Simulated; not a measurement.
Subject: the formation energy of KV(HO2)2 (I-42d) from the elements. Reaction: K (bcc) + V (bcc) + H2 (gas) + 2 O2 (gas) → KV(HO2)2 (I-42d). The sign is products less reactants. The value is per atom of the solid.

KV(HO2)2 (I-42d), 16 atoms in the cell; this is a structure built by hand that this text hasn't matched to a measured one; spin state with PBE: no moments, k-point mesh 6×6×6 on the run's own vectors.
```
CELL_PARAMETERS angstrom
     -3.91248     3.91248     3.61534
      3.91248    -3.91248     3.61534
      3.91248     3.91248    -3.61534
ATOMIC_POSITIONS crystal
  K  0.25000 0.75000 0.50000
  K  0.50000 0.50000 0.00000
  H  0.71744 0.62500 0.59244
  H  0.87500 0.28256 0.90756
  H  0.03256 0.12500 0.40756
  H  0.37500 0.96744 0.09244
  V  0.75000 0.25000 0.50000
  V  0.00000 0.00000 0.00000
  O  0.73288 0.48226 0.44203
  O  0.70915 0.26712 0.74938
  O  0.04023 0.29085 0.55797
  O  0.51774 0.95977 0.25062
  O  0.01712 0.95915 0.24938
  O  0.04085 0.29023 0.05797
  O  0.70977 0.76774 0.75062
  O  0.23226 0.98288 0.94203
```

K (bcc, Im-3m), 1 atom in the cell, k-point mesh 16×16×16 on the run's own vectors. Conventional cell: a = b = c = 5.279 Å, α = β = γ = 90.00°.

V (bcc, Im-3m), 1 atom in the cell; spin state with PBE: no moments, k-point mesh 28×28×28 on the run's own vectors. Conventional cell: a = b = c = 2.999 Å, α = β = γ = 90.00°.

An isolated H2 molecule (singlet) in a box of 11 × 11 × 13 Å.

An isolated O2 molecule (triplet) in a box of 11 × 11 × 13 Å.

All numbers come from an electronic-structure code, plane waves with PAW, the program's default PAW set, cutoff 420 eV, 500 eV for r2SCAN. The structures are at rest with PBE; other levels are single points on them. Neutral cells; Fermi-Dirac smearing of at most 0.10 eV in the solids, energies taken to zero width. The lattices are those relaxed with PBE, so at other levels the solids can be strained, which adds to the spread. A dispersion term (D3(BJ), or D4 for r2SCAN) was computed beside these levels and is taken off wherever the name lacks it. Nuclei at rest; no vibrational terms. The structures are the rest points that the relaxations reached, not proven lowest. The d electrons get no Hubbard U.

**Question.** What is the computed value (r2SCAN)?

**Answer.** -1.92 eV/atom, for K (bcc) + V (bcc) + H2 (gas) + 2 O2 (gas) → KV(HO2)2 (I-42d).

**Question.** What do the other levels give, and how wide is the spread?

**Answer.** 
```
Method  value (eV/atom)  less r2SCAN
------  ---------------  -----------
PBE               -1.82         0.10
```

The levels span 0.10 eV/atom, from r2SCAN (-1.92) to PBE (-1.82).
